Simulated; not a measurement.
Consider Ge (space group P6_3/mmc, No. 194; a = 4.0607 Å, c = 6.6907 Å; a cell from a computed database, its experimental status unchecked). Axes: x lies along a and z along c of the hexagonal cell.

Method: PBE (PAW, without spin-orbit coupling), earlier PAW set.

Before the change:

| Property | Value |
|---|---|
| Pressure | 0.0 GPa |
| Volume per atom | 23.89 Å³ |
| Band gap | zero |

Modification: tensile biaxial strain of 0.72 % in the plane normal to [001], as in epitaxy on a mismatched substrate; the out-of-plane cell vector and the atoms relax.

Task: How does this affect the pressure?

Result: The pressure (mean of the normal stresses, compression positive) goes from zero to -0.7 GPa.

Task: What does the calculation give for the volume per atom after the change?

Result: The volume per atom goes up by 0.297 Å³ to 24.18 Å³.

Task: Predict the new band gap.

Result: The band gap remains zero.

A case with no gap was solved on a k-mesh chosen for an insulator, which is coarse for it. No phonon test of stability was made. This is not the structure that Ge has at room temperature and ambient pressure. A zero or small gap of Ge can be the functional's error rather than a property of the material.
